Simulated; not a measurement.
Consider this model of molten C₁₀₀. The frame is taken from the liquid, at a set temperature of 4500 K (mean kinetic temperature of the stretch 4474 K), run with the CHGNet potential and a short-range wall. The volume is set by the preparation, not predicted. It is a model cell: composition and starting density were chosen by hand, and all elements were melted together. Levels lie close to the Fermi energy in this frame, and no moments were tried. The stretch lasted under a few ps.

```
CELL_PARAMETERS angstrom
      9.42065     0.00000     0.00000
      0.00000     9.42065     0.00000
      0.00000     0.00000     9.42065
ATOMIC_POSITIONS crystal
  C  0.60020 0.04596 0.59019
  C  0.35257 0.05945 0.69207
  C  0.64603 0.10579 0.20871
  C  0.62336 0.71402 0.38923
  C  0.45683 0.25735 0.84581
  C  0.36042 0.81640 0.28411
  C  0.77807 0.57048 0.91302
  C  0.71028 0.47056 0.69928
  C  0.17680 0.65870 0.34144
  C  0.57464 0.85711 0.38667
  C  0.04956 0.83634 0.95290
  C  0.82447 0.09010 0.36522
  C  0.46777 0.25015 0.50455
  C  0.43286 0.35502 0.93693
  C  0.62921 0.81166 0.93248
  C  0.34178 0.38493 0.47125
  C  0.23923 0.39141 0.21524
  C  0.84539 0.27024 0.73170
  C  0.67023 0.99111 0.73100
  C  0.62131 0.43097 0.57601
  C  0.19649 0.05224 0.98223
  C  0.98571 0.28679 0.77662
  C  0.36479 0.94507 0.58649
  C  0.32032 0.29834 0.31970
  C  0.31630 0.18308 0.80879
  C  0.67679 0.31169 0.35634
  C  0.94224 0.33994 0.06559
  C  0.03055 0.89295 0.36563
  C  0.08870 0.12157 0.29817
  C  0.92071 0.89896 0.76296
  C  0.50811 0.90863 0.53800
  C  0.40607 0.07467 0.12788
  C  0.06822 0.57115 0.01348
  C  0.69828 0.43270 0.89178
  C  0.33450 0.54409 0.74575
  C  0.04349 0.39966 0.38163
  C  0.60710 0.32020 0.48025
  C  0.92379 0.07561 0.04281
  C  0.44451 0.38062 0.09747
  C  0.90129 0.40629 0.36109
  C  0.11740 0.54351 0.86299
  C  0.87832 0.56415 0.69751
  C  0.11316 0.18102 0.16485
  C  0.16399 0.01989 0.36439
  C  0.89364 0.73502 0.52168
  C  0.08246 0.39554 0.85732
  C  0.52788 0.99665 0.16703
  C  0.53517 0.74158 0.71594
  C  0.82240 0.00306 0.70423
  C  0.41672 0.49960 0.90723
  C  0.87262 0.64059 0.83434
  C  0.55480 0.58600 0.38002
  C  0.11111 0.62860 0.59239
  C  0.80807 0.98571 0.10929
  C  0.32774 0.68746 0.31970
  C  0.44030 0.25871 0.21890
  C  0.70247 0.30164 0.92862
  C  0.94834 0.78618 0.86350
  C  0.76876 0.02827 0.25058
  C  0.63895 0.07413 0.89820
  C  0.60271 0.78360 0.19659
  C  0.68714 0.53176 0.43550
  C  0.06811 0.75732 0.31023
  C  0.66182 0.95102 0.00488
  C  0.16755 0.52182 0.72151
  C  0.64019 0.75245 0.07000
  C  0.06909 0.89725 0.60255
  C  0.72336 0.14954 0.53393
  C  0.40885 0.56952 0.41948
  C  0.02776 0.70609 0.05379
  C  0.28439 0.08964 0.08290
  C  0.41258 0.68484 0.68793
  C  0.02279 0.75786 0.17072
  C  0.76241 0.44148 0.33343
  C  0.99648 0.21485 0.05062
  C  0.06372 0.99344 0.00449
  C  0.13745 0.76501 0.59871
  C  0.77788 0.66343 0.44092
  C  0.30610 0.94829 0.34560
  C  0.00756 0.46339 0.04666
  C  0.31827 0.79032 0.61604
  C  0.60640 0.84283 0.78348
  C  0.16701 0.18477 0.55509
  C  0.84328 0.13983 0.64625
  C  0.57796 0.23215 0.24871
  C  0.13828 0.49093 0.33777
  C  0.29833 0.28858 0.57315
  C  0.48330 0.11408 0.63890
  C  0.60629 0.20780 0.85750
  C  0.19772 0.16423 0.88700
  C  0.95578 0.89321 0.47282
  C  0.49941 0.86991 0.26124
  C  0.95405 0.61384 0.58423
  C  0.31856 0.47776 0.12447
  C  0.81231 0.23172 0.40395
  C  0.83061 0.26066 0.01810
  C  0.13118 0.24816 0.42439
  C  0.07461 0.24985 0.87661
  C  0.68619 0.61179 0.03363
  C  0.14627 0.02463 0.55408
```

These are PBE, scalar-relativistic without spin-orbit coupling (plane waves to 420 eV, PAW) values and carry that method's errors. Sampling: one k-point at (1/4, 1/4, 1/4); Fermi-Dirac width 0.1 eV; no spin polarisation. One k-point is coarse where levels lie close to the Fermi energy, as here: forces can move by some tenths of an eV/Å on a denser mesh.

### Question
What static pressure (without the ions' kinetic part) does the frame have on this sampling and cutoff?

### Answer
8.58 GPa

### Question
Predict the force on each atom.

### Answer

| atom | Fx | Fy | Fz |
|---|---|---|---|
| C1 | 3.07 | -2.45 | 0.85 |
| C2 | 3.91 | 1.98 | 0.97 |
| C3 | -5.66 | -1.15 | 1.45 |
| C4 | 4.53 | 5.00 | -3.43 |
| C5 | -0.96 | -7.04 | -3.81 |
| C6 | -0.50 | 7.51 | 0.52 |
| C7 | -5.76 | -1.98 | 7.88 |
| C8 | 1.36 | -2.74 | -0.55 |
| C9 | 0.42 | -4.33 | -0.79 |
| C10 | -1.29 | 0.96 | 7.84 |
| C11 | -1.15 | -0.98 | 2.01 |
| C12 | 2.46 | 0.25 | 1.68 |
| C13 | -1.65 | -1.77 | 4.33 |
| C14 | -0.56 | 9.19 | 7.20 |
| C15 | 0.62 | 6.19 | 1.11 |
| C16 | 1.66 | 0.41 | -4.67 |
| C17 | -1.28 | 2.71 | 3.81 |
| C18 | 3.22 | -1.04 | -2.39 |
| C19 | -1.02 | -3.05 | 2.36 |
| C20 | 5.00 | 3.53 | 0.99 |
| C21 | -2.50 | -0.10 | -3.27 |
| C22 | -3.72 | 3.39 | -2.01 |
| C23 | -1.53 | -5.22 | 1.42 |
| C24 | -1.24 | 2.91 | -1.49 |
| C25 | 6.16 | -1.99 | -4.12 |
| C26 | 1.26 | -1.09 | -8.07 |
| C27 | -4.76 | 6.44 | 0.90 |
| C28 | 6.80 | -0.47 | -6.56 |
| C29 | 0.56 | 6.37 | 0.10 |
| C30 | -0.57 | 2.31 | -3.30 |
| C31 | 3.23 | 1.49 | -2.58 |
| C32 | 3.98 | 1.95 | 3.45 |
| C33 | 3.59 | 7.68 | -4.88 |
| C34 | 2.51 | 9.14 | -5.47 |
| C35 | 1.70 | 1.25 | 2.13 |
| C36 | -1.64 | -3.11 | 2.05 |
| C37 | -4.53 | -2.46 | 7.15 |
| C38 | 2.26 | -3.00 | -1.16 |
| C39 | -3.61 | -2.22 | 0.87 |
| C40 | -0.01 | -3.46 | 2.17 |
| C41 | -1.61 | -3.16 | 0.57 |
| C42 | -4.95 | 0.23 | 3.59 |
| C43 | 0.96 | 0.19 | 0.46 |
| C44 | 0.55 | -8.27 | 3.68 |
| C45 | -5.76 | -0.70 | -5.62 |
| C46 | -0.85 | 1.01 | -1.98 |
| C47 | 0.51 | 2.59 | -1.73 |
| C48 | 2.23 | 2.11 | -1.65 |
| C49 | 2.64 | -3.66 | 3.85 |
| C50 | -3.89 | 0.63 | -4.38 |
| C51 | 2.77 | 0.51 | -4.58 |
| C52 | -3.39 | -1.36 | 2.60 |
| C53 | -4.12 | -4.74 | 3.13 |
| C54 | 0.12 | 0.89 | -1.19 |
| C55 | -4.45 | -8.33 | 4.83 |
| C56 | -2.73 | 1.48 | -2.06 |
| C57 | 1.09 | -3.48 | 1.95 |
| C58 | -2.52 | 1.11 | -4.28 |
| C59 | -0.93 | -0.09 | -2.57 |
| C60 | 0.97 | -5.68 | -2.85 |
| C61 | 0.28 | -2.00 | 2.65 |
| C62 | 3.33 | -1.29 | 1.59 |
| C63 | -1.23 | 0.73 | -4.22 |
| C64 | 0.88 | 4.90 | -0.91 |
| C65 | 4.96 | 4.37 | -1.94 |
| C66 | -0.19 | -6.40 | -3.59 |
| C67 | -2.13 | 2.92 | 0.00 |
| C68 | 2.35 | -0.17 | 0.99 |
| C69 | 1.46 | 0.11 | -2.79 |
| C70 | 3.72 | 0.96 | -5.36 |
| C71 | -2.41 | -0.25 | 1.46 |
| C72 | -7.15 | -2.07 | -1.13 |
| C73 | -0.54 | 1.89 | 10.04 |
| C74 | -0.68 | 0.92 | 0.71 |
| C75 | 7.40 | -6.99 | 1.72 |
| C76 | -5.58 | -4.55 | -0.80 |
| C77 | 9.14 | 3.30 | 2.03 |
| C78 | -3.23 | 3.74 | 1.63 |
| C79 | -3.00 | 0.39 | -1.06 |
| C80 | -4.93 | -8.43 | 3.66 |
| C81 | -4.55 | -0.26 | 0.57 |
| C82 | 1.79 | -0.71 | 1.89 |
| C83 | 1.61 | 0.94 | 0.07 |
| C84 | -3.86 | 1.84 | -0.74 |
| C85 | 7.48 | -2.37 | 2.40 |
| C86 | 4.95 | 4.73 | -4.25 |
| C87 | -1.19 | -1.02 | 1.86 |
| C88 | -3.16 | 6.65 | -2.88 |
| C89 | -0.81 | 0.69 | 3.08 |
| C90 | -0.65 | -0.64 | -0.91 |
| C91 | -5.03 | -3.20 | 9.32 |
| C92 | 2.19 | 1.99 | -4.00 |
| C93 | 4.31 | 1.92 | -0.16 |
| C94 | 3.46 | -2.57 | -1.34 |
| C95 | -1.75 | -0.69 | 0.31 |
| C96 | -5.42 | 1.46 | -1.56 |
| C97 | -2.95 | -0.20 | -4.71 |
| C98 | 4.20 | -3.92 | 4.32 |
| C99 | 3.61 | -2.13 | -2.29 |
| C100 | 2.29 | 3.11 | -2.07 |
(forces in eV/Å)
